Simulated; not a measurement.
A structure of GaS on ZrS2 (ZrS2 octahedral (1T); layers strained to one cell) off equilibrium:

```yaml
crystal:
  lattice:
    - [3.64892, 0.00000, 0.00000]
    - [-1.82446, 3.16006, 0.00000]
    - [0.00000, 0.00000, 28.64000]
  atoms:
    - { symbol: S, position: [0.66667, 0.33333, 0.31425] }
    - { symbol: Zr, position: [0.00000, 0.00000, 0.36487] }
    - { symbol: S, position: [0.33333, 0.66667, 0.41550] }
    - { symbol: S, position: [0.66667, 0.33333, 0.52374] }
    - { symbol: Ga, position: [0.00000, 0.00000, 0.56180] }
    - { symbol: Ga, position: [0.00000, 0.00000, 0.64770] }
    - { symbol: S, position: [0.66667, 0.33333, 0.68575] }
```

The numbers are results of PBE+D3(BJ) (plane waves to 420 eV, PAW), not measurements. Scalar-relativistic, without spin–orbit coupling. Its k-point mesh 9×9×1, Fermi–Dirac width 0.01 eV. A dipole correction is on.

Problem. What forces act on the atoms (eV/Å, in the order given)?

Solution. 
```csv
atom,Fx,Fy,Fz
S1,0.000,0.000,-0.089
Zr2,0.000,0.000,0.034
S3,0.000,0.000,0.122
S4,0.000,0.000,0.192
Ga5,0.000,0.000,-0.191
Ga6,0.000,0.000,0.141
S7,0.000,0.000,-0.209
```
